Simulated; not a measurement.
Abridged output:

```
Pseudopotential: Mo, paw, valence charge 14
Pseudopotential: Si, paw, valence charge 4
Crystal: 16 atoms, lattice volume = 221.114 Å³
Basis set: ecut = 420 eV, 4329 PW (Γ), exchange–correlation on 72×96×96 points (8 copies of the dense FFT grid, shifted against one another)
Bands: 98, of which v1, the nominal top of the filled ones, is band 82 counted from 1 (81 counted from 0)
Symmetry: 16 space group operations
k-points: 75 of 729
Functional: x = pbesol(κ = 0.804, μ = 0.12345679012345678), c = pbesol(β = 0.046)
SCF iter   1: F=—  HF=-52710.908867 eV  |F-HF|=—  |Δ(HF+E_count)|=         —  Δρ=6.33e-3  dr2=5.94e-2  ethr=1.77e-3  ⟨swp⟩=6.1  Hψ=26793  notcnv=0  defer=6
SCF iter   2: F=—  HF=-52710.901907 eV  |F-HF|=—  |Δ(HF+E_count)|=   6.96e-3  Δρ=3.53e-3  dr2=1.78e-2  ethr=3.62e-5  ⟨swp⟩=1.6  Hψ=9266  notcnv=0  defer=69
SCF 1 converged in 7 iterations: F = -52710.897968 eV  dr2 = 1.33e-9
SCF converged after 7 iterations
Free energy (F): -52710.897968 eV
Internal energy: -52710.826702 eV  (E = F + TS)
E sigma→0 (E₀):  -52710.862335 eV
Entropy (-TS):   -0.071266 eV (-4.454 meV/atom)
Fermi energy:    19.174969 eV
--- Forces (eV/Å), atoms counted from 1 ---
  atom   1  Mo     0.00921551    -0.00026953    -0.00000000
  atom   2  Mo    -0.00921551     0.00026953    -0.00000000
  atom   3  Mo     0.00026953     0.00921551     0.00000000
  atom   4  Mo    -0.00026953    -0.00921551    -0.00000000
  atom   5  Mo    -0.00921551    -0.00026953     0.00000000
  atom   6  Mo     0.00921551     0.00026953     0.00000000
  atom   7  Mo    -0.00026953     0.00921551     0.00000000
  atom   8  Mo     0.00026953    -0.00921551    -0.00000000
  atom   9  Mo    -0.00000000     0.00000000     0.00000000
  atom  10  Mo    -0.00000000     0.00000000     0.00000000
  atom  11  Si     0.00820011     0.00820011    -0.00000000
  atom  12  Si    -0.00820011    -0.00820011     0.00000000
  atom  13  Si    -0.00820011     0.00820011     0.00000000
  atom  14  Si     0.00820011    -0.00820011    -0.00000000
  atom  15  Si     0.00000000     0.00000000     0.00000000
  atom  16  Si     0.00000000     0.00000000     0.00000000
--- Stress (GPa, compression-positive) ---
        6.981236       0.000000       0.000000
        0.000000       6.981236       0.000000
        0.000000       0.000000       0.111160
  P = ⅓ Tr σ = 4.6912 GPa (46.912 kbar)
```

Problem. What was computed, and what are the main results?

Solution. Mo5Si3, 16 atoms in the cell, with PBEsol (PAW, no SOC). The last SCF converged to F = -52710.897968 eV, or -3294.4311 eV per atom, at a pressure of 4.69 GPa. The total energy compares only with runs of the same code, potentials and settings.

A biaxial case was relaxed in a doubled cell and then solved in the primitive one. Without a gap, meshes like the base's 9×9×9 leave anisotropic stresses uncertain by several tenths of a GPa, and small strain energies with them. The cells carry an imposed strain or load. No phonon test of stability was made. The final runs are not spin-polarised. The cell was made from Mo₅Si₃ (space group I4/mcm, No. 140) by this change: biaxial strain −1.24 %, plane normal [001], relaxed out of plane.
